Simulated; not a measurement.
Step 1 of the relaxation of Ni vacancy + Ni vacancy + Ni on the Al site in NiAl (Pm-3m), charge 0: positions (Å) and forces (eV/Å). All values below come from PBE, PAW (plane waves to 420 eV). 4×4×4 shifted k-points, no spin polarisation. The relaxation began from host sites. No random moves were made, so the site's symmetry is held.

```
52
Lattice="8.6790 0.0000 0.0000 0.0000 8.6790 0.0000 0.0000 0.0000 8.6790" Properties=species:S:1:pos:R:3:forces:R:3 pbc="T T T"
Ni     1.4465     1.4465     1.4465   -0.3403   -0.3403    0.0000
Al     1.4465     1.4465     4.3395   -0.2440   -0.2440   -0.6957
Al     1.4465     1.4465     7.2325   -0.2440   -0.2440    0.6957
Ni     0.0000     0.0000     5.7860    0.0035    0.0035    0.0000
Al     1.4465     4.3395     1.4465   -0.0182   -0.4178    0.0000
Ni     0.0000     2.8930     0.0000   -0.0753    0.2626   -0.0063
Al     1.4465     4.3395     4.3395   -0.0078   -0.0307   -0.0304
Ni     0.0000     2.8930     2.8930   -0.0753    0.2626    0.0063
Al     1.4465     4.3395     7.2325   -0.0078   -0.0307    0.0304
Ni     0.0000     2.8930     5.7860   -0.0093   -0.0972    0.0000
Al     1.4465     7.2325     1.4465   -0.2403    0.7476    0.0000
Ni     0.0000     5.7860     0.0000   -0.0055   -0.0818    0.0764
Al     1.4465     7.2325     4.3395   -0.1793    0.2363   -0.2437
Ni     0.0000     5.7860     2.8930   -0.0055   -0.0818   -0.0764
Al     1.4465     7.2325     7.2325   -0.1793    0.2363    0.2437
Ni     0.0000     5.7860     5.7860   -0.0253    0.1295    0.0000
Al     4.3395     1.4465     1.4465   -0.4178   -0.0182    0.0000
Ni     2.8930     0.0000     0.0000    0.2626   -0.0753   -0.0063
Al     4.3395     1.4465     4.3395   -0.0307   -0.0078   -0.0304
Ni     2.8930     0.0000     2.8930    0.2626   -0.0753    0.0063
Al     4.3395     1.4465     7.2325   -0.0307   -0.0078    0.0304
Ni     2.8930     0.0000     5.7860   -0.0972   -0.0093    0.0000
Al     4.3395     4.3395     1.4465   -0.0158   -0.0158    0.0000
Ni     2.8930     2.8930     0.0000    0.0231    0.0231   -0.0613
Al     4.3395     4.3395     4.3395   -0.0635   -0.0635   -0.0813
Ni     2.8930     2.8930     2.8930    0.0231    0.0231    0.0613
Al     4.3395     4.3395     7.2325   -0.0635   -0.0635    0.0813
Ni     2.8930     2.8930     5.7860    0.0227    0.0227    0.0000
Al     4.3395     7.2325     1.4465   -0.0494    0.0273    0.0000
Ni     2.8930     5.7860     0.0000   -0.0299    0.0114   -0.0180
Al     4.3395     7.2325     4.3395   -0.0664    0.0639   -0.0554
Ni     2.8930     5.7860     2.8930   -0.0299    0.0114    0.0180
Al     4.3395     7.2325     7.2325   -0.0664    0.0639    0.0554
Ni     2.8930     5.7860     5.7860    0.0331   -0.0560    0.0000
Al     7.2325     1.4465     1.4465    0.7476   -0.2403    0.0000
Ni     5.7860     0.0000     0.0000   -0.0818   -0.0055    0.0764
Al     7.2325     1.4465     4.3395    0.2363   -0.1793   -0.2437
Ni     5.7860     0.0000     2.8930   -0.0818   -0.0055   -0.0764
Al     7.2325     1.4465     7.2325    0.2363   -0.1793    0.2437
Ni     5.7860     0.0000     5.7860    0.1295   -0.0253    0.0000
Al     7.2325     4.3395     1.4465    0.0273   -0.0494    0.0000
Ni     5.7860     2.8930     0.0000    0.0114   -0.0299   -0.0180
Al     7.2325     4.3395     4.3395    0.0639   -0.0664   -0.0554
Ni     5.7860     2.8930     2.8930    0.0114   -0.0299    0.0180
Al     7.2325     4.3395     7.2325    0.0639   -0.0664    0.0554
Ni     5.7860     2.8930     5.7860   -0.0560    0.0331    0.0000
Al     7.2325     7.2325     1.4465    0.1996    0.1996    0.0000
Ni     5.7860     5.7860     0.0000    0.0260    0.0260   -0.0331
Al     7.2325     7.2325     4.3395    0.2297    0.2297   -0.2463
Ni     5.7860     5.7860     2.8930    0.0260    0.0260    0.0331
Al     7.2325     7.2325     7.2325    0.2297    0.2297    0.2463
Ni     5.7860     5.7860     5.7860   -0.0309   -0.0309    0.0000
```

The cell's energy here lies 0.53 eV above the relaxed end, reached after 5 steps.
